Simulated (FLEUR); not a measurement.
FLEUR run on LiBeSb (P6_3mc, 6 atoms in the cell): self-consistent single point.

Method: LDA (Perdew-Zunger), all-electron FLAPW (FLEUR), scalar-relativistic valence in FLEUR.

The change in words: lattice scaled by 0.98. Reference geometry:
```
LiBeSb
1.0
    4.17243     0.00000     0.00000
   -2.08622     3.61343     0.00000
    0.00000     0.00000     6.78079
Li Be Sb
2 2 2
Cartesian
  0.00000   0.00000   4.42514
  0.00000   0.00000   1.03475
  2.08622   1.20448   3.43942
  0.00000   2.40895   0.04903
  2.08622   1.20448   6.03612
  0.00000   2.40895   2.64573
```

Reference input (self-consistent single point, DFT, LDA (Perdew-Zunger), all-electron FLAPW (FLEUR), scalar-relativistic valence): Kmax = 3.9 1/bohr; GmaxXC = 11.7 1/bohr; xcFunctional = pz; jspins = 1; l_soc = F; mode = hist; fermiSmearingEnergy = 0.00183747 Htr; mesh (inpgen div1-3) = 9 9 5; inpgen gamma flag = false; Gmax = 11.7 1/bohr; numbands = 0; maxIterBroyd = 99. This run's input differs from it in these lines:

```diff
@@ -3,6 +3,6 @@
 &input film=f /
-1.0000000000 0.0000000121 0.0000000000
--0.5000000104 0.8660253978 0.0000000000
-0.0000000000 0.0000000000 1.6251417884
-7.8847495645
+1.0000000000 0.0000000750 0.0000000000
+-0.5000000649 0.8660253663 0.0000000000
+0.0000000000 0.0000000000 1.6251419108
+7.7270537588
 1.0 1.0 1.0
@@ -48,5 +48,5 @@
          <bravaisMatrix>
-            <row-1>    7.8847495644999999     0.0000000954054697     0.0000000000000000</row-1>
-            <row-2>   -3.9423748642513954     6.8283933781494888     0.0000000000000000</row-2>
-            <row-3>    0.0000000000000000     0.0000000000000000    12.8138360083376508</row-3>
+            <row-1>    7.7270537588000003     0.0000005795290319     0.0000000000000000</row-1>
+            <row-2>   -3.8635273808857895     6.6918245618845624     0.0000000000000000</row-2>
+            <row-3>    0.0000000000000000     0.0000000000000000    12.5575589104305543</row-3>
          </bravaisMatrix>
```

Output, abridged:

```
 Iteration:     1   Distance:       5.94334858 me/bohr^3
 Iteration:     2   Distance:       5.52546784 me/bohr^3
 Iteration:     3   Distance:       2.28431400 me/bohr^3
 Iteration:     4   Distance:       0.64529057 me/bohr^3
 Iteration:     5   Distance:       0.40508533 me/bohr^3
   [... 5 lines left out ...]
 Iteration:    11   Distance:       0.00037292 me/bohr^3
 Iteration:    12   Distance:       0.00007961 me/bohr^3
 Iteration:    13   Distance:       0.00006912 me/bohr^3
 Iteration:    14   Distance:       0.00000789 me/bohr^3
 Reset of history
 Run finished successfully
 Stop message:
   Structural relaxation: new displacements generated

[file out, last iteration]
             iter=     15
[...]
          total density-effective poten   -2.1574293041E+04
          total charge density-energy d   -3.3948003371E+02
 Updated energy parameters for spin:           1
[...]
 fermi energy and band-weighting factors:

[...]
FERMIE:
          first approx. to ef    (T=0)  :   0.246154 htr   (energy of the highest occ. eigenvalue)
          number of occ. states  (T=0)  :        648
          first approx. to seigv (T=0)  : -15.254216 htr
          sum of weights of occ. states :  18.000000
          sum of semicore charge        :   0.000000 e
FERHIS:  Fermi-Energy by histogram:
          bandgap                     :   0.035111 htr
   [... lines left out ...]
          charge neutrality (T=0)     :   0.000000    (zero if the highest occ. eigenvalue is "entirely" occupied)
 Direct bandgap for spin            1 :    4.4980953061561774E-002  Htr
 ---->    free energy=                    -13000.4546489409 htr
   [... lines left out ...]
 TOTAL FORCE FOR ATOM TYPE=  1  X=  0.000   Y=  0.000   Z= -4.362
                       FX_TOT= 0.000000 FY_TOT= 0.000000 FZ_TOT= 0.000224
 TOTAL FORCE FOR ATOM TYPE=  2  X= -3.864   Y=  2.231   Z= -6.188
                       FX_TOT= 0.000000 FY_TOT= 0.000000 FZ_TOT= 0.000016
 TOTAL FORCE FOR ATOM TYPE=  3  X= -3.864   Y=  2.231   Z= -1.379
                       FX_TOT= 0.000000 FY_TOT= 0.000000 FZ_TOT=-0.000239
```

The run converged in 14 iterations. FLEUR gives forces in its relaxation mode, with a further iteration, so its stop message speaks of a relaxation. Against the reference run the free energy goes down by 12.9 meV/atom and the gap on the mesh goes from 0.967 to 0.955 eV.

The starting cell comes from a database of computed structures (which also holds hypothetical and non-ambient phases and stackings), without a prior relaxation at this level. For this run, on top of that: lattice scaled by 0.98. Spin-orbit coupling is off. Values depend on the basis (sphere radii, cutoffs, local orbitals), which need not be converged.

Cost on one core of a shared machine: roughly 2 min.
